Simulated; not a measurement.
Native point defects in rock-salt CaO, Ca-rich limit (Δμ(Ca) = 0.00 eV, Δμ(O) = -5.89 eV), Fermi level 0.40 eV above the valence-band maximum.

All values below come from PBE, PAW (plane waves to 420 eV). Set-up: 64-site cell; 2×2×2 shifted k-points; host gap 3.66 eV; charged states image-corrected; corrections pass 1 eV, so highly charged states may be off by several tenths; flagged in the runs: for some of the defects a doubtful potential alignment.

```
defect           charge  E_f at the VBM (eV)
---------------  ------  -------------------
O vacancy            +2                -3.42
O vacancy            +1                -2.04
O vacancy             0                 0.78
O interstitial        0                 7.23
O interstitial       −1                 9.67
O interstitial       −2                11.46
Ca interstitial      +2                 0.06
```

Q: Which of these defects is cheapest at this Fermi level, each in its lowest charge state (E_f = E_f(VBM) + q E_F)?

A: O vacancy: q = +2, -3.42 + (+2)(0.4) = -2.62 eV; Ca interstitial: q = +2, 0.06 + (+2)(0.4) = 0.86 eV; O interstitial: q = 0, 7.23 + (0)(0.4) = 7.23 eV. Not listed: Ca vacancy, O interstitial started as a split pair with O. The cheapest of those listed is O vacancy.
